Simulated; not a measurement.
Base system: PtS (space group P4_2/mmc, No. 131; a = 3.475 Å, c = 6.067 Å). Axes: x, y, z lie along a, b, c of the conventional cell.

Level of theory: PBEsol (PAW; 420 eV plane waves; no spin-orbit coupling).

Before the change:

* **Shortest interatomic distance**: 230.6 pm

The change: the cell is compressed by 1.80 % along z with no lateral relaxation; the atoms relax in the strained cell.

Problem. Predict the new energy relative to the base.

Solution. The energy goes up by 6.2 meV/atom.

Problem. What happens to the shortest interatomic distance?

Solution. The shortest interatomic distance falls by 1.79 pm, from 230.6 pm to 228.9 pm.

Stability against distortions was not tested.
